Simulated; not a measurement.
# BN: pressure series

Start from BN in the wurtzite structure (space group P6_3mc, No. 186; a = 2.5545 Å, c = 4.2246 Å).

Cell and atoms are relaxed at each pressure.

All numbers come from an electronic-structure code, PBE, PAW, cutoff 420 eV, no spin-orbit coupling.

```tsv
change	density	electron mass	band gap	smallest direct gap
base	3.45 g/cm³	0.31 mₑ along c, 0.51 mₑ across (at K)	5.23 eV	8.23 eV
pressure −2 GPa	[?]	not given	[?]	[?]
pressure −1 GPa	3.44 g/cm³	0.31 mₑ along c, 0.52 mₑ across (at K)	5.23 eV	8.22 eV
pressure 0.9 GPa	3.46 g/cm³	0.31 mₑ along c, 0.51 mₑ across (at K)	5.22 eV	8.25 eV
pressure 2.1 GPa	3.47 g/cm³	0.31 mₑ along c, 0.51 mₑ across (at K)	5.22 eV	8.26 eV
pressure 4.5 GPa	3.49 g/cm³	0.31 mₑ along c, 0.51 mₑ across (at K)	5.20 eV	8.29 eV
pressure 9 GPa	3.53 g/cm³	0.30 mₑ along c, 0.51 mₑ across (at K)	5.18 eV	8.35 eV
pressure 15 GPa	3.58 g/cm³	0.30 mₑ along c, 0.50 mₑ across (at K)	5.15 eV	8.41 eV
pressure 22.5 GPa	3.65 g/cm³	0.31 mₑ along c, 0.51 mₑ across (at K)	5.11 eV	8.50 eV
pressure 30 GPa	3.71 g/cm³	0.30 mₑ along c, 0.49 mₑ across (at K)	5.07 eV	8.57 eV
```

Question: Fill in the withheld entries from the trend.

Answer: 
- pressure −2 GPa, density: 3.43 g/cm³
- pressure −2 GPa, band gap: 5.24 eV
- pressure −2 GPa, smallest direct gap: 8.21 eV

Load acts through the strain it causes; cell and atoms are relaxed under it. Masses are band curvatures over ±0.01 Å⁻¹ around the edge; their small changes from row to row are within numerical scatter. Stability against distortions was not tested. Competing high-pressure phases were not computed.
